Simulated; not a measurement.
Consider SnTe in the rock salt structure (space group Fm-3m, No. 225; a = 6.409 Å). Axes: x, y, z lie along the cube axes.

Level of theory: PBE, no spin-orbit coupling, earlier PAW set.

A first run, uniaxial strain ε_yy = +1.00 %, gives secant values C11 ≈ 110 GPa and C12 ≈ 3.4 GPa from its stress. A second run applies isotropic strain +2.96 %.

Task: What does linear elasticity predict for the bulk modulus −ΔP/(ΔV/V₀) in the second run, and what does the run give?

Result: Linear elasticity: (C11 + 2 C12)/3 = 39 GPa. The run gives 32 GPa; any difference comes from nonlinear terms at these strains and numerical noise.

Whether these cells are dynamically stable was not tested.
